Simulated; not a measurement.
The reference is CuI in the zinc blende structure (space group F-43m, No. 216; a = 5.939 Å). Axes: x, y, z lie along the cube axes.

The values are results of PBEsol (PAW; 420 eV plane waves; no spin-orbit coupling), not measurements.

Before the change:

Pressure: 0.00 GPa
Valley order: Γ 1.17 eV; L along ⟨111⟩ 2.11 eV; X along ⟨100⟩ 2.47 eV
Valence-band top at Γ: 0.00, 0.00, 0.00 eV

Perturbation: tensor shear ε_xy = +0.29 % (engineering shear γ = 0.0058); the atoms relax in the strained cell.

What happens to the pressure, valley order and valence-band top at Γ?

The pressure (mean of the normal stresses, compression positive) remains 0.00 GPa; the valley order (the lowest conduction-band minima on the path, energy above the VBM, named in the base's zone) becomes Γ 1.17 eV; L along [1-11] 2.09 eV; L along [11-1] 2.13 eV; X along [001] 2.46 eV (base: Γ 1.17 eV; L along ⟨111⟩ 2.11 eV; X along ⟨100⟩ 2.47 eV); the valence-band top at Γ (three highest levels, from the VBM) becomes 0.00, 0.00, -0.01 eV (base: 0.00, 0.00, 0.00 eV).

Spin-orbit coupling, missing from the scalar runs, can matter with I. The levels and masses belong to the bands next to the band gap. No phonon test of stability was made. The final runs are not spin-polarised.
